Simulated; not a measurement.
(Ge)7/(ZnS)7 zinc blende (110) superlattice on Ge (the substrate's cell is 0.3 % off cubic on its mesh, so the two in-plane strains differ), space group Pmm2.

The geometry comes from a PBE relaxation.

```xyz
28
Lattice="4.0777 0.0000 0.0000 0.0000 5.7507 0.0000 0.0000 0.0000 27.4100" Properties=species:S:1:pos:R:3 pbc="T T T"
Ge     0.0000    -0.0533     0.0955
Ge     2.0388     1.3917    -0.0380
Ge     2.0388     2.6770     2.0827
Ge     0.0000     4.1236     2.0582
Ge     0.0000    -0.1719     4.1027
Ge     2.0388     1.2705     4.1252
Ge     2.0388     2.7009     6.1551
Ge     0.0000     4.1435     6.1551
Ge     0.0000    -0.1719     8.2075
Ge     2.0388     1.2705     8.1851
Ge     2.0388     2.6770    10.2276
Ge     0.0000     4.1236    10.2521
Ge     0.0000    -0.0533    12.2148
Ge     2.0388     1.3917    12.3483
Zn     2.0388     2.9769    14.2153
S      0.0000     4.4201    14.2558
Zn     0.0000     0.2083    16.1349
S      2.0388     1.5621    16.1594
Zn     2.0388     3.0605    18.0081
S      0.0000     4.4356    17.9833
Zn     0.0000     0.1778    19.8601
S      2.0388     1.5574    19.8601
Zn     2.0388     3.0605    21.7122
S      0.0000     4.4356    21.7370
Zn     0.0000     0.2083    23.5853
S      2.0388     1.5621    23.5608
Zn     2.0388     2.9769    25.5049
S      0.0000     4.4201    25.4645
```

The numbers are results of HSE06 (plane waves to 420 eV, PAW), not measurements. Scalar-relativistic, without spin–orbit coupling. Its k-point mesh 4×3×1, Fermi–Dirac width 0.01 eV. HSE06 ran on meshes of its own (4×3×1); its edges and gaps are taken over the mesh and over extra points off it, mostly where PBE has its edges.

**Question.** List the levels next to the gap at (0.000, 0.000, 0.500) of this cell's own (folded) zone, from the top of the valence band (the table ends after a fixed count of bands, which can cut a degenerate set).

**Answer.** 
```tsv
band	E − E_v (eV)
v4	-0.603
v3	-0.276
v2	-0.260
v1	0.000
c1	0.792
c2	1.143
c3	1.502
c4	1.728
```
